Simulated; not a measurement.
For GaAs (model structure, started from the orthorhombic GeS type, Pnma, and relaxed to nearly the rocksalt structure, not the zincblende ground state; 8 atoms in the cell), LDA (PAW) gives:

- bulk modulus: 87.5 GPa
- cohesive energy: 3.77 eV/atom

What does r²SCAN (PAW) give for the same quantities?


- bulk modulus: 82.2 GPa (shrinks by 6.1 %)
- cohesive energy: 2.89 eV/atom (decreases by 0.88 eV/atom)

Changes are worked out from the printed values.

Unless a cell is named, each level is at its own relaxed cell (LDA 18.16, r²SCAN 18.93 Å³/atom).

Caveats: the bulk modulus is −V dP/dV from two relaxed cells at ±2 % in volume (LDA, r²SCAN). The program's density-functional and Hartree–Fock values are scalar-relativistic unless marked +SOC, with PAW data made under PBE.

A model structure was made by putting elements into a prototype or built by hand; it is no filed structure, need not be a known phase, and can be a saddle point held by its symmetry.
